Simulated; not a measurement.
A run: Pt with a change (biaxial strain −0.50 %, plane normal [001], relaxed out of plane); PBE (PAW; 420 eV plane waves; no spin-orbit coupling).

Input:

Input:
```yaml
crystal:
  lattice:
    - [2.7946274612, 0, 0]
    - [0, 2.7946274612, 0]
    - [1.3973137306, -1.3973137306, 1.9909952551]
  atoms:
    - { symbol: Pt, position: [0, 0, 0] }
basis: { ecutwfc: 420, ecutrho_ratio: 4, xc_grid: 2, fft_grid_basis: typed }
kpoints: { mp_grid: { grid: [28, 28, 28] } }
hamiltonian:
  xc: pbe
  dispersion: none
  pseudopotentials: { kind: paw }
scf: { occupations: { method: fermi_dirac, width: 0.1 } }
relax: { f_tol: 0.005, max_steps: 50, cell: { stress_tol: 0.01, fix: [a, b, gamma] } }
output: { forces: true, stress: true }
checkpoint: { write: state.ck, write_every: 1000 }
```

Output (explanatory and most iteration lines left out):

```
Relaxation: its limit of steps is 50 (relax.max_steps)
Pseudopotential: Pt, paw, valence charge 18
Crystal: 1 atoms, lattice volume = 15.550 Å³
Basis set: ecut = 420 eV, 315 PW (Γ), exchange–correlation on 40×40×40 points (8 copies of the dense FFT grid, shifted against one another)
Bands: 13, of which v1, the nominal top of the filled ones, is band 9 counted from 1 (8 counted from 0)
Symmetry: 16 space group operations
Space group: I4/mmm (ITA 139), of the structure as read, at distance tolerance 2.5e-5 Å
k-points: 1639 of 21952
Functional: x = pbe(κ = 0.804, μ = 0.2195149727645171), c = pbe(β = 0.06672455060314922)
SCF iter   1: F=—  HF=-12523.043859 eV  |F-HF|=—  |Δ(HF+E_count)|=         —  Δρ=2.95e-3  dr2=1.98e-4  ethr=1.77e-3  ⟨swp⟩=5.0  Hψ=116681  notcnv=0
SCF iter   2: F=—  HF=-12523.044268 eV  |F-HF|=—  |Δ(HF+E_count)|=   4.09e-4  Δρ=1.65e-3  dr2=7.06e-5  ethr=1.10e-6  ⟨swp⟩=2.4  Hψ=48197  notcnv=0
SCF 1 converged in 6 iterations: F = -12523.044444 eV  dr2 = 2.13e-9
relax step   1: F+E_penalty+E_count = -12523.04444364 eV  Δ(F+E_penalty+E_count) = +0.000e0 eV  max|allowed force component| = 0.000e0 eV/Å  Δτ_max = 0.0000 Å  P = +1.896 GPa  Ω = 15.550 Å³  fix = [a, b, gamma]  reactions: a +2.137, b +2.137 GPa  (6 SCF iters, dr2 threshold 1.00e-7 eV, accepted)
[... steps on the carried basis left out ...]
relax step   4: F+E_penalty+E_count = -12523.04472016 eV  Δ(F+E_penalty+E_count) = -4.015e-7 eV  max|allowed force component| = 0.000e0 eV/Å  Δτ_max = 0.0000 Å  P = +0.766 GPa  Ω = 15.620 Å³  energy of the carried Pulay correction = -3.158e-5 eV  fix = [a, b, gamma]  reactions: a +1.149, b +1.149 GPa  (3 SCF iters, dr2 threshold 6.22e-10 eV, accepted)
Crystal: 1 atoms, lattice volume = 15.620 Å³
SCF iter   1: F=—  HF=-12523.044753 eV  |F-HF|=—  |Δ(HF+E_count)|=         —  Δρ=1.56e-5  dr2=6.62e-9  ethr=1.67e-8  ⟨swp⟩=2.8  Hψ=170199  notcnv=0
SCF iter   2: F=—  HF=-12523.044752 eV  |F-HF|=—  |Δ(HF+E_count)|=   1.33e-6  Δρ=6.90e-6  dr2=1.10e-9  ethr=3.68e-11  ⟨swp⟩=2.3  Hψ=35660  notcnv=0
SCF 5 converged in 5 iterations: F = -12523.044752 eV  dr2 = 2.59e-13
SCF converged after 5 iterations
Free energy (F): -12523.044752 eV
Internal energy: -12522.987638 eV  (E = F + TS)
E sigma→0 (E₀):  -12523.016195 eV
Entropy (-TS):   -0.057113 eV (-57.113 meV/atom)
Fermi energy:    22.340511 eV
--- Forces (eV/Å), atoms counted from 1 ---
  atom   1  Pt     0.00000000     0.00000000     0.00000000
--- Stress (GPa, compression-positive) ---
        1.147355       0.000000       0.000000
        0.000000       1.147355       0.000000
        0.000000       0.000000      -0.003160
  P = ⅓ Tr σ = 0.7638 GPa (7.638 kbar)
--- Relaxed structure (4 steps of the walk, 4 accepted, 1 SCFs on fresh bases) ---
  cell:  # Å, volume = 15.6197 Å³
    - [2.7946274612, 0.0, 0.0]
    - [0.0, 2.7946274612, 0.0]
    - [1.3973137306, -1.3973137306, 1.9999794900304206]
  atoms:
    - { symbol: Pt, position: [0.0, 0.0, 0.0] }
```

No phonon test of stability was made. All final runs are without spin polarisation. The cell was made from Pt in the fcc (Cu type) structure (space group Fm-3m, No. 225) by this change: biaxial strain −0.50 %, plane normal [001], relaxed out of plane.
